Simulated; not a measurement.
Take HfO2 (space group Pca2_1, No. 29) as the base.

```cif
data_Hf4O8
_chemical_formula_sum 'Hf4 O8'
_space_group_name_H-M_alt 'P 1'
_space_group_IT_number 1
_cell_length_a 5.22895
_cell_length_b 5.01801
_cell_length_c 5.04222
_cell_angle_alpha 90.000
_cell_angle_beta 90.000
_cell_angle_gamma 90.000
loop_
_space_group_symop_operation_xyz
  'x, y, z'
loop_
_atom_site_label
_atom_site_type_symbol
_atom_site_fract_x
_atom_site_fract_y
_atom_site_fract_z
_atom_site_occupancy
Hf1 Hf 0.03290 0.26755 0.24736 1
Hf2 Hf 0.96710 0.73245 0.74736 1
Hf3 Hf 0.53290 0.73245 0.24736 1
Hf4 Hf 0.46710 0.26755 0.74736 1
O1 O 0.36801 0.07170 0.10976 1
O2 O 0.63199 0.92830 0.60976 1
O3 O 0.86801 0.92830 0.10976 1
O4 O 0.13199 0.07170 0.60976 1
O5 O 0.23396 0.54030 0.99888 1
O6 O 0.76604 0.45970 0.49888 1
O7 O 0.73396 0.45970 0.99888 1
O8 O 0.26604 0.54030 0.49888 1
```

Calculations: PBEsol, PAW, 420 eV (without spin-orbit coupling), earlier PAW set.

One change was made to it. Results:

The band gap goes from 4.36 eV to zero; the density decreases by 7.244 g/cm³ to 3.32 g/cm³; the shortest interatomic distance drops by 0.1307 Å to 1.900 Å.

**Question.** What was done to the base?
A) O → Cl
B) Hf → Mg
C) Hf → W

**Answer.** B, Hf → Mg. For comparison, the density in the other runs: Hf → W gives 10.96 g/cm³; O → Cl gives 6.59 g/cm³.

With Hf and W present, leaving out spin-orbit coupling can change the band edges. In the MgO2 cell the shortest distance is O–O, not Mg–O: symmetry holds the oxygens in evenly spaced chains, and the zero gap belongs to that arrangement. Real magnesium peroxide has its oxygens bound in pairs and is an insulator. Whether these cells are dynamically stable was not tested. As relaxed here, MgO2, WO2 and HfCl2 are hypothetical phases, not in the database extracts checked. The final runs are not spin-polarised. MgO2 (to I4/mmm), WO2 (to Cmc2_1) and HfCl2 (to Pbcn) changed shape or symmetry markedly on relaxing and may have left the parent's structure type. This is not the structure that HfO2 has at room temperature and ambient pressure. A zero or small gap of WO2 and HfCl2 can be the functional's error rather than a property of the material.
